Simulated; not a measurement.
Surface energy of faces of hcp Os in PBE and in r2SCAN, in the program (plane waves, PAW). Symmetric slabs relaxed with PBE from ideal cuts in 1x1 cells (the lowest computed cut and spin start of each face; real faces may reconstruct in larger cells); r2SCAN values are single points on them, with the bulk at the same level. No spin-orbit coupling, no U.

```
face     PBE (J/m²)  r2SCAN (J/m²)
-------  ----------  -------------
(0001)         2.96           3.20
(10-10)        3.43           3.68
(10-11)        3.47           3.74
(10-12)        3.62           3.89
(11-20)        4.14           4.43
(11-21)        3.98           4.28
(11-22)        3.81           4.10
(11-23)        3.93           4.23
(20-21)        3.57              ?
```

**Question.** Fit a straight line y = a·x + b by least squares to the 8 complete rows (x: PBE (J/m²); y: r2SCAN (J/m²)).

**Answer.** the means are x̄ = 3.6675 and ȳ = 3.9438; Σ(x − x̄)² = 1.0083 and Σ(x − x̄)(y − ȳ) = 1.0639, so a = 1.055 and b = ȳ − a·x̄ = 0.074. The largest residual is 0.013.

**Question.** What does the line predict for the withheld row, (20-21), and what did the calculation give?

**Answer.** the line gives 3.84; the calculation gave 3.84, a miss of 0.00, of the size of the fitted rows' scatter and rounding.

The program is a first-principles code.
